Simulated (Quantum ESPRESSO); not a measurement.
A self-consistent single point of YB2 (P6/mmm, 3 atoms in the cell) with Quantum ESPRESSO

Computed with LDA (PZ), GBRV 1.5 ultrasoft (LDA) pseudopotentials (plane waves; Quantum ESPRESSO).

Input:

```fortran
&control
   calculation = 'scf',
   prefix = 'YB2',
   outdir = './tmp',
   pseudo_dir = './',
   tprnfor = .true.,
   tstress = .true.,
/
&system
   ibrav = 0,
   nat = 3,
   ntyp = 2,
   ecutwfc = 40,
   ecutrho = 320,
   occupations = 'smearing',
   smearing = 'fd',
   degauss = 0.0073499,
/
&electrons
   conv_thr = 1.0d-10,
   mixing_beta = 0.4,
/
ATOMIC_SPECIES
Y     88.9058  y_lda_v1.4.uspp.F.UPF
B     10.8100  b_lda_v1.4.uspp.F.UPF
CELL_PARAMETERS angstrom
   3.3173438978     0.0000000000     0.0000000000
  -1.6586719489     2.8729040885     0.0000000000
   0.0000000000     0.0000000000     3.8818120000
ATOMIC_POSITIONS crystal
Y     0.0000000000    0.0000000000    0.0000000000
B     0.3333333333    0.6666666667    0.5000000000
B     0.6666666667    0.3333333333    0.5000000000
K_POINTS automatic
9 9 8  0 0 0
```

Output (repeated stretches shortened):

```
     Message from routine setup:
     using ibrav=0 with symmetry is DISCOURAGED, use correct ibrav instead
     G-vector sticks info
     --------------------
     sticks:   dense  smooth     PW     G-vecs:    dense   smooth      PW
     Sum         859     433    139                24167     8573    1499

     bravais-lattice index     =            0
     lattice parameter (alat)  =       6.2689  a.u.
     unit-cell volume          =     249.6564 (a.u.)^3
     number of atoms/cell      =            3
     number of atomic types    =            2
     number of electrons       =        17.00
     number of Kohn-Sham states=           13
     kinetic-energy cutoff     =      40.0000  Ry
     charge density cutoff     =     320.0000  Ry
     scf convergence threshold =      1.0E-10
     mixing beta               =       0.4000
     number of iterations used =            8  plain     mixing
     Exchange-correlation=  SLA  PZ   NOGX NOGC
                           (   1   1   0   0   0   0   0)

     crystal axes: (cart. coord. in units of alat)
               a(1) = (   1.000000   0.000000   0.000000 )
               a(2) = (  -0.500000   0.866025   0.000000 )
               a(3) = (   0.000000   0.000000   1.170157 )

     reciprocal axes: (cart. coord. in units 2 pi/alat)
               b(1) = (  1.000000  0.577350 -0.000000 )
               b(2) = (  0.000000  1.154701  0.000000 )
               b(3) = (  0.000000 -0.000000  0.854586 )

     ./y_lda_v1.4.uspp.F.UPF
     Pseudo is Ultrasoft + core correction, Zval = 11.0
     Using radial grid of  885 points,  6 beta functions with:
     Q(r) pseudized with  8 coefficients,  rinner =    1.200   1.200   1.200
                                                       1.200   1.200

     ./b_lda_v1.4.uspp.F.UPF
     Pseudo is Ultrasoft + core correction, Zval =  3.0
     Using radial grid of  781 points,  4 beta functions with:
     Q(r) pseudized with  8 coefficients,  rinner =    1.100   1.100   1.100

     atomic species   valence    mass     pseudopotential
     Y                11.00    88.90580     Y ( 1.00)
     B                 3.00    10.81000     B ( 1.00)

     24 Sym. Ops., with inversion, found

   Cartesian axes

     site n.     atom                  positions (alat units)
         1        Y      tau(   1) = (   0.0000000   0.0000000   0.0000000  )
         2        B      tau(   2) = (  -0.0000000   0.5773503   0.5850783  )
         3        B      tau(   3) = (   0.5000000   0.2886751   0.5850783  )

     number of k points=    60  Fermi-Dirac smearing, width (Ry)=  0.0073
                       cart. coord. in units 2pi/alat
        k(    1) = (   0.0000000   0.0000000   0.0000000), wk =   0.0030864
        k(    2) = (   0.0000000   0.0000000   0.1068233), wk =   0.0061728
        k(    3) = (   0.0000000   0.0000000   0.2136466), wk =   0.0061728
   [... 57 lines left out ...]

     Dense  grid:    24167 G-vectors     FFT dimensions: (  36,  36,  45)

     Smooth grid:     8573 G-vectors     FFT dimensions: (  25,  25,  30)

     Initial potential from superposition of free atoms

     starting charge      16.9958, renormalised to      17.0000

     Self-consistent Calculation

     iteration #  1     ecut=    40.00 Ry     beta= 0.40
     Davidson diagonalization with overlap
     ethr =  1.00E-02,  avg # of iterations =  2.0

     total energy              =    -105.67293369 Ry
     estimated scf accuracy    <       0.22808135 Ry

     iteration #  2     ecut=    40.00 Ry     beta= 0.40
     Davidson diagonalization with overlap
     ethr =  1.34E-03,  avg # of iterations =  2.1

     total energy              =    -105.72140158 Ry
     estimated scf accuracy    <       0.00492886 Ry

     iteration #  3     ecut=    40.00 Ry     beta= 0.40
     Davidson diagonalization with overlap
     ethr =  2.90E-05,  avg # of iterations =  6.0

     total energy              =    -105.72266488 Ry
     estimated scf accuracy    <       0.00177264 Ry

   [... 7 blocks of this kind left out ...]

     iteration # 11     ecut=    40.00 Ry     beta= 0.40
     Davidson diagonalization with overlap
     ethr =  8.65E-13,  avg # of iterations =  4.2

     total energy              =    -105.72300590 Ry
     estimated scf accuracy    <          2.3E-10 Ry

     iteration # 12     ecut=    40.00 Ry     beta= 0.40
     Davidson diagonalization with overlap
     ethr =  8.65E-13,  avg # of iterations =  2.4

     End of self-consistent calculation

          k = 0.0000 0.0000 0.0000 (  1083 PWs)   bands (ev):

   -29.4001  -9.5751  -9.0686  -9.0686   1.1875  10.4327  10.9794  10.9794
    10.9867  16.8878  16.8878  16.9133  17.7066

          k = 0.0000 0.0000 0.1068 (  1065 PWs)   bands (ev):

   -29.3983  -9.6220  -9.0660  -9.0660   1.3788   9.3974  11.0846  11.0846
    11.9872  16.1421  16.1421  16.5415  16.5417

   [... 58 blocks of this kind left out ...]

     the Fermi energy is    11.6468 ev

!    total energy              =    -105.72300590 Ry
     estimated scf accuracy    <          8.2E-13 Ry
     smearing contrib. (-TS)   =      -0.00242375 Ry
     internal energy E=F+TS    =    -105.72058215 Ry

     The total energy is F=E-TS. E is the sum of the following terms:
     one-electron contribution =      -3.90204711 Ry
     hartree contribution      =      10.46502003 Ry
     xc contribution           =     -33.28959366 Ry
     ewald contribution        =     -78.99396141 Ry

     convergence has been achieved in  12 iterations

     Forces acting on atoms (cartesian axes, Ry/au):

     atom    1 type  1   force =     0.00000000    0.00000000    0.00000000
   [... zero for the other atoms too ...]

     Total force =     0.000000     Total SCF correction =     0.000000

          total   stress  (Ry/bohr**3)                   (kbar)     P=     -101.37
  -0.00069428   0.00000000  -0.00000000         -102.13        0.00       -0.00
   0.00000000  -0.00069428   0.00000000            0.00     -102.13        0.00
  -0.00000000   0.00000000  -0.00067878           -0.00        0.00      -99.85

   JOB DONE.
```

The run converged in 12 iterations.

The starting cell comes from a database of computed structures (which also holds hypothetical and non-ambient phases and stackings), without a prior relaxation at this level. Its lattice was rescaled by up to half a per cent. With a pressure of about -10 GPa the cell is away from its equilibrium volume at this level.
